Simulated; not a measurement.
# ZnSe under a change: Se on a Zn site (antisite), symmetric start

Consider a 24-atom supercell of ZnSe in the zinc blende structure (space group F-43m, No. 216; a = 5.733 Å) at its relaxed geometry.

Modification: a neutral Se on a Zn site (antisite), symmetric start, atoms relaxed at fixed cell.

Method: PBE, without spin-orbit coupling. Γ-centred 4×3×4 mesh, Fermi–Dirac width 0.01 eV.

The pressure goes from zero to 1.4 GPa and the gap of the supercell decreases by 0.25 eV, from 1.15 eV to 0.90 eV. The total moment of the cell comes out as 0.0 μB and the energy gained by relaxation comes out as 1.86 eV. The largest displacement of a host atom from its site in the perfect cell amounts to 0.28 Å and the shift of the substituted atom off its lattice site is 0.91 Å.

Cost of the whole job for the changed cell (relaxation, final SCF and bands): very roughly 60 core-minutes.

The cell is small, so the values are those of an ordered compound at a high defect concentration; dilute-limit values will differ. The defect started on the lattice site, whose tetrahedral symmetry this supercell's shape lowers to threefold (P3m1). The Se atom moved off the site along the threefold axis and the cell kept that threefold symmetry, so it may still sit on a saddle. Starting moments died away, wholly or in part, for Se on a Zn site (antisite); another magnetic solution may exist. The defect cell is spin-polarised and ends with 0.0 μB.
